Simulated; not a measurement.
## Worked example: self-consistent single point of MgH2 (Cmm2, 6 atoms in the cell) in the unnamed code

Level of theory: PBE (plane waves, PAW; the unnamed code).

The input file:

Unnamed-code input:
```yaml
crystal:
  lattice:
    - [4.53356000, 0.00000000, 0.00000000]
    - [0.00000000, 4.53356000, 0.00000000]
    - [0.00000000, 0.00000000, 3.02906000]
  atoms:
    - { symbol: Mg, position: [0.00000000, 0.00000000, 0.01650700] }
    - { symbol: Mg, position: [0.50000000, 0.50000000, 0.50000000] }
    - { symbol: H, position: [0.30400000, 0.30400000, 0.00000000] }
    - { symbol: H, position: [0.80400000, 0.19600000, 0.50000000] }
    - { symbol: H, position: [0.19600000, 0.80400000, 0.50000000] }
    - { symbol: H, position: [0.69600000, 0.69600000, 0.00000000] }
basis:
  ecutwfc: 420.0
kpoints:
  mp_grid:
    grid: [6, 6, 8]
hamiltonian:
  xc: pbe
  pseudopotentials:
    kind: paw
scf:
  occupations:
    method: fermi_dirac
    width: 0.01
output:
  forces: true
  eigenvalues: true
  stress: true
```

Output, abridged:

```
WARN dft: RAYON_NUM_THREADS=1 ignored (pool sized by the plan → 1); use --threads N
Pseudopotentials: kind: paw
Pseudopotential: Mg, paw, valence charge 10
Pseudopotential: H, paw, valence charge 1
Crystal: 6 atoms, lattice volume = 62.257 Å³
Basis set: ecut = 420 eV, 1211 PW (Γ), exchange–correlation on 64×64×48 points (8 copies of the dense FFT grid, shifted against one another)
Bands: 18, of which v1, the nominal top of the filled ones, is band 12 counted from 1 (11 counted from 0)
Symmetry: 4 space group operations
Space group: Cmm2 (ITA 35), of the structure as read, at distance tolerance 4.0e-5 Å
k-points: 65 of 288 (time reversal used)
Initial density: superposition of atomic densities (neutral atoms: chi_scale 0, normalization atom), corrected by the library's trained network
Initial wavefunctions: pseudopotential atomic-orbital guess
Eigensolver: davidson
Functional: x = pbe(κ = 0.804, μ = 0.2195149727645171), c = pbe(β = 0.06672455060314922)
SCF iter   1: F=—  HF=-3912.178737 eV  |F-HF|=—  |Δ(HF+E_count)|=         —  Δρ=4.59e-4  dr2=6.01e-5  ethr=1.77e-3  ⟨swp⟩=6.1  Hψ=5884  notcnv=0
all-band conjugate gradients solve this SCF's bands
preconditioner: auto → none
SCF iter   2: F=—  HF=-3912.178066 eV  |F-HF|=—  |Δ(HF+E_count)|=   6.71e-4  Δρ=2.44e-4  dr2=1.36e-5  ethr=2.50e-7  ⟨swp⟩=2.6  Hψ=2830  notcnv=0  defer=115
SCF iter   3: F=—  HF=-3912.178104 eV  |F-HF|=—  |Δ(HF+E_count)|=   3.78e-5  Δρ=1.08e-4  dr2=2.63e-6  ethr=5.67e-8  ⟨swp⟩=2.0  Hψ=1692  notcnv=0  defer=115
SCF iter   4: F=—  HF=-3912.178124 eV  |F-HF|=—  |Δ(HF+E_count)|=   1.99e-5  Δρ=2.09e-5  dr2=9.56e-8  ethr=1.10e-8  ⟨swp⟩=2.0  Hψ=1834  notcnv=0  defer=115
iter 5 did not close the SCF: its close was put off for the readings that it lacked (scf_convergence_deferred on its scf_iter line)
SCF iter   5: F=-3912.178124 eV  HF=-3912.178124 eV  |F-HF|=3.18e-10  |Δ(HF+E_count)|=   9.65e-8  Δρ=1.56e-6  dr2=7.37e-10  ethr=3.98e-10  ⟨swp⟩=2.0  Hψ=1834  notcnv=0  defer=115
SCF iter   6: F=-3912.178124 eV  HF=-3912.178124 eV  |F-HF|=5.05e-11  |Δ(HF+E_count)|=  7.54e-10  Δρ=3.48e-7  dr2=5.23e-11  ethr=3.07e-12  ⟨swp⟩=3.8  Hψ=4252  notcnv=0
SCF 1 converged in 6 iterations: F = -3912.178124 eV  dr2 = 5.23e-11
SCF converged after 6 iterations
Free energy (F): -3912.178124 eV
Harris-Foulkes:  -3912.178124 eV  (|F-HF|=5.05e-11)
Internal energy: -3912.178124 eV  (E = F + TS)
E sigma→0 (E₀):  -3912.178124 eV
Fermi energy:    3.615392 eV
--- Per-component energies (eV) ---
  E_band       = -754.981239
  E_kinetic    = 207.461526
  E_local      = -3461.584880  (includes V_loc(G=0)·N_el)
  E_nonlocal   = 195.947593
  E_hartree    = 1241.984922
  E_xc         = -94.855630
  E_vxc        = -122.411559  (∫ρ·V_xc dr)
  E_paw        = -586.725621  (= ΣΔE_a)
  E_vpaw       = -58.358356  (= ΣTr[D̂ρ^β])
  E_aug_tail   = -0.005147  (compensation charges beyond the density's cutoff)
  E_ewald      = -1414.400887
  E_smearing   = -0.000000  (= −TS)
  E_closure    = 0.000000  (closes the sum)
  Σ components = -3912.178124   (vs F -3912.178124, Δ=0.00e0)
--- Forces (eV/Å), atoms counted from 1 ---
  atom   1  Mg    -0.00000000     0.00000000    -0.23709774
  atom   2  Mg     0.00000000     0.00000000     0.00298057
  atom   3  H      0.01326058     0.01326058     0.00862308
  atom   4  H      0.00601911    -0.00601911     0.10843553
  atom   5  H     -0.00601911     0.00601911     0.10843553
  atom   6  H     -0.01326058    -0.01326058     0.00862308
  max |Σ_I F_I| component: 5.61e-8 eV/Å
--- Stress (GPa, compression-positive) ---
       -0.494996      -0.037651      -0.000000
       -0.037651      -0.494996       0.000000
       -0.000000       0.000000      -0.855142
  P = ⅓ Tr σ = -0.6150 GPa (-6.150 kbar)
  The stress holds the Pulay correction. Without it, at fixed plane waves, as pw.x and ABINIT print it: P = -0.7360 GPa
--- Band table (eV; the first three rows and the last of 65) ---
  k-point 0: bands = ["-71.9048", "-71.9026", "-38.6729", "-38.6707", "-38.6526", "-38.6508", "-38.6346", "-38.6317", "-4.6337", "0.2908", "0.2926", "1.3000", "6.4718", "6.6738", "10.8234", "10.8238", "12.6331", "12.9301"]
  k-point 1: bands = ["-71.9045", "-71.9023", "-38.6722", "-38.6700", "-38.6523", "-38.6505", "-38.6392", "-38.6365", "-4.4014", "0.4436", "0.4454", "1.3018", "6.7267", "6.7600", "10.5098", "10.9589", "10.9592", "12.4395"]
  k-point 2: bands = ["-71.9037", "-71.9016", "-38.6706", "-38.6684", "-38.6517", "-38.6502", "-38.6499", "-38.6479", "-3.7176", "0.8598", "0.8621", "1.0724", "6.7681", "7.4911", "9.2458", "10.6801", "10.6816", "11.3731"]
  k-point 64: bands = ["-71.9026", "-71.9006", "-38.6685", "-38.6661", "-38.6658", "-38.6642", "-38.6510", "-38.6490", "-0.1375", "-0.1217", "0.7933", "0.7966", "5.5065", "5.5663", "5.9081", "5.9119", "14.6438", "14.6468"]
```

The run converged in 6 iterations.

The starting cell has typed, rounded lattice constants, without a prior relaxation at this level. Its lattice was rescaled by up to half a per cent. One atom was moved a little off its site on purpose. The unnamed code's pressure includes its estimate of the finite-basis (Pulay) stress.
